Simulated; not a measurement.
A structure of bcc Mo (0 0 1) on beta Ga2O3 (0 0 1) (film strained to the substrate, faces as cut) off equilibrium:

```xyz
76
Lattice="3.0834 0.0000 0.0020 3.0834 12.4550 0.0726 1.3017 0.1475 26.4784" Properties=species:S:1:pos:R:3 pbc="T T T"
Ga     3.1286    10.6880     4.2182
Ga     1.5850     4.4675     4.1244
Ga     1.5670     1.6332     6.4573
Ga     3.1208     7.8712     6.5017
Ga     4.6520    12.3059     1.6285
Ga     3.1826     6.1653     1.5244
Ga     3.1153     1.6101     3.4316
Ga     4.6908     7.8291     3.4992
Ga     3.1061     9.2619     9.8776
Ga     1.5635     3.0422     9.8346
Ga     1.5760     0.1598    12.1954
Ga     3.1172     6.3694    12.1939
Ga     4.6597    10.8053     7.1683
Ga     3.1118     4.5634     7.1001
Ga     3.1088     0.1150     9.2104
Ga     4.6459     6.3300     9.2214
Ga     4.6667     9.2246    12.8718
Ga     3.1166     3.0159    12.8518
Ga     6.2198    10.8635    14.8426
Ga     4.6717     4.6843    14.7911
O      3.1202    11.1690     6.0034
O      1.5727     4.9069     5.9240
O      1.5718     1.2430     4.6524
O      3.1381     7.4193     4.7163
O      6.1932    12.0295     2.8975
O      4.7153     5.7889     2.7820
O      1.5773     1.6577     2.0875
O      3.1600     7.9199     2.1957
O      3.4010     4.4381     0.6773
O      4.5499    10.5712     0.9261
O      4.6719     9.7434     3.8595
O      3.1267     3.5319     3.7258
O      3.1191     9.6815    11.6768
O      1.5705     3.4247    11.6416
O      4.6514    12.2104    10.4602
O      3.1056     5.9556    10.3887
O      3.1083    10.6400     8.5856
O      1.5636     4.4021     8.5196
O      1.5679     0.2782     7.7850
O      3.1104     6.4966     7.8033
O      3.1089     2.6379     6.7567
O      4.6623     8.8783     6.8076
O      4.6485     8.2550     9.5873
O      3.1060     2.0361     9.5469
O      3.1328     9.1246    14.1769
O      1.5783     2.9159    14.1729
O      4.6779    11.3063    13.6421
O      3.1279     5.0433    13.5381
O      3.1177     1.0926    12.5894
O      4.6591     7.3165    12.5616
O      4.7494     6.3160    15.6707
O      3.2145    -0.0729    15.8895
Mo     3.2695     1.4168    19.0384
Mo     3.2768     4.5164    19.1338
Mo     3.2838     7.6550    19.0485
Mo     6.3632    10.7902    19.1344
Mo     1.7308     3.0568    17.5763
Mo     4.8063     6.0743    17.5331
Mo     4.8250     9.2998    17.6154
Mo     4.7781    12.3320    17.4385
Mo     3.2793     1.3847    22.3418
Mo     3.2773     4.4731    22.3691
Mo     3.2805     7.6005    22.3388
Mo     6.3677    10.7154    22.3700
Mo     1.7366     2.9272    20.7535
Mo     4.8236     6.0685    20.7575
Mo     4.8288     9.1791    20.7656
Mo     4.8242    12.3083    20.7818
Mo     3.2902     1.3283    25.5363
Mo     3.1831     4.4876    25.7024
Mo     3.2633     7.5310    25.5166
Mo     6.2902    10.7002    25.5892
Mo     4.8170     2.9143    24.0422
Mo     4.8067     6.0090    23.9936
Mo     4.8180     9.1231    24.0279
Mo     4.8234    12.2691    24.0391
```

The numbers are results of PBE (plane waves to 420 eV, PAW), not measurements. No spin–orbit coupling; the runs are not spin-polarised. Its k-point mesh 9×2×1, Fermi–Dirac width 0.05 eV.

Q: What forces act on the atoms (eV/Å, in the order given), and what is the pressure?

A: 
```csv
atom,Fx,Fy,Fz
Ga1,0.016,-0.273,-0.046
Ga2,0.004,-0.167,-0.087
Ga3,0.005,0.125,-0.034
Ga4,0.006,0.077,-0.065
Ga5,-0.122,-0.323,1.095
Ga6,0.082,-0.465,0.600
Ga7,-0.026,0.083,0.214
Ga8,0.037,-0.013,0.027
Ga9,0.013,-0.081,-0.012
Ga10,0.013,-0.113,-0.023
Ga11,0.009,0.153,0.000
Ga12,0.007,0.236,-0.012
Ga13,-0.007,0.016,0.010
Ga14,0.000,0.057,-0.054
Ga15,0.010,-0.080,-0.042
Ga16,0.024,-0.065,-0.087
Ga17,0.019,0.028,-0.047
Ga18,0.004,-0.041,-0.165
Ga19,0.030,0.567,-0.755
Ga20,-0.044,0.340,-1.152
O21,0.007,0.085,-0.056
O22,0.003,0.065,-0.012
O23,-0.002,-0.084,-0.181
O24,0.011,-0.049,-0.068
O25,0.006,0.399,-0.593
O26,0.030,0.446,-0.443
O27,0.165,-0.026,-0.629
O28,-0.111,0.053,-0.381
O29,0.034,-0.095,-1.452
O30,0.241,-0.211,-1.294
O31,-0.008,0.059,0.035
O32,0.011,-0.099,0.041
O33,-0.001,0.031,0.098
O34,0.016,0.056,0.168
O35,0.001,-0.073,0.067
O36,0.008,-0.086,0.128
O37,0.015,0.084,0.014
O38,0.016,0.089,0.032
O39,0.007,-0.114,0.066
O40,0.000,-0.122,0.076
O41,0.003,-0.083,0.056
O42,0.001,-0.037,0.074
O43,0.002,0.027,-0.019
O44,0.004,0.063,-0.004
O45,-0.049,0.177,0.573
O46,0.038,0.253,0.779
O47,0.001,-0.507,0.474
O48,0.030,-0.475,0.585
O49,0.003,0.023,-0.054
O50,0.005,-0.068,-0.056
O51,-0.021,-0.128,1.076
O52,0.038,-0.279,1.095
Mo53,0.039,0.513,0.076
Mo54,0.021,-0.226,-0.031
Mo55,-0.017,0.011,0.539
Mo56,-0.019,-0.840,-0.251
Mo57,0.014,-0.389,0.307
Mo58,-0.017,0.310,-0.902
Mo59,0.019,0.108,0.185
Mo60,-0.089,0.018,-0.586
Mo61,-0.012,-0.181,-0.281
Mo62,-0.008,-0.075,0.054
Mo63,-0.028,0.042,-0.175
Mo64,0.014,-0.089,-0.049
Mo65,-0.020,0.329,0.175
Mo66,-0.035,0.005,0.076
Mo67,-0.028,0.027,0.170
Mo68,-0.049,0.070,-0.044
Mo69,-0.018,0.683,-0.312
Mo70,-0.107,0.153,0.909
Mo71,0.094,-0.081,-0.281
Mo72,-0.230,-0.239,0.977
Mo73,-0.053,-0.494,-0.151
Mo74,-0.065,0.661,0.312
Mo75,0.018,0.124,-0.290
Mo76,-0.006,0.123,0.018
```

Pressure: -1.08 GPa.
